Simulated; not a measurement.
How the band gap (highest filled to lowest empty level over all k points sampled, direct or not) of spinel CdAl₂O₄ moves with the method

No measured value is used here.

```tsv
level (code)	value (eV)
LDA+SOC	2.81
PBE	2.90
r²SCAN+SOC	___
r²SCAN0	5.65
Hartree–Fock	13.27
```

Task: Fill in the missing entries.

Result: 
- r²SCAN+SOC, value (eV): 3.47

Computed values are for a static lattice. Spin–orbit coupling is included only where a level's name says +SOC; with heavier elements it mostly lowers gaps and can invert bands.  Values are at the measured cell (atoms relaxed with PBEsol), the same for all levels. Cutoffs and k meshes differ between the levels. The program's density-functional and Hartree–Fock values are scalar-relativistic unless marked +SOC, with PAW data made under PBE.
